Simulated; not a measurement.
Start from TiB$_{2}$ (space group P6/mmm, No. 191; a = 3.032 Å, c = 3.224 Å; relaxed with 0.1 eV smearing). Axes: x lies along a and z along c of the hexagonal cell.

Structures relaxed with DFT with PBE, PAW potentials and a 420 eV plane-wave cutoff, scalar-relativistic without spin-orbit coupling.

Base:

Simulated powder pattern, Cu Kα1, λ = 1.54056 Å (kinematic, ideal powder, no thermal factors, no anomalous dispersion; the 14 strongest lines at most, above 2 %, up to 2θ = 90°):

| 2θ (°) | I/Imax (%) | hkl |
|---|---|---|
| 27.65 | 20 | (001) |
| 34.11 | 57 | (100) |
| 44.46 | 100 | (101) |
| 57.09 | 9.2 | (002) |
| 61.07 | 22 | (110) |
| 68.21 | 13 | (102) |
| 68.31 | 8.7 | (111) |
| 71.84 | 5.4 | (200) |
| 78.61 | 15 | (201) |
| 88.45 | 15 | (112) |

After one change:

Simulated powder pattern, Cu Kα1, λ = 1.54056 Å (kinematic, ideal powder, no thermal factors, no anomalous dispersion; the 14 strongest lines at most, above 2 %, up to 2θ = 90°):

```
2θ (°)  I/Imax (%)
------  ----------
27.65           30
34.11           30
34.65           56
44.46           51
44.89          100
57.09           14
61.41           22
62.45           11
68.54           13
68.64          8.8
78.61          8.0
79.85           15
88.75           15
89.67          7.5
```

What was done to the base?
A. uniaxial strain ε_xx = −1.00 %
B. uniaxial strain ε_xx = +1.00 %
C. uniaxial strain ε_xx = +2.50 %
D. uniaxial strain ε_xx = −2.00 %

D, uniaxial strain ε_xx = −2.00 %. Its volume per atom is 8.39 Å³ against 8.56 Å³, and its space group is Cmmm (No. 65).

Stability against distortions was not tested. The final runs are not spin-polarised.
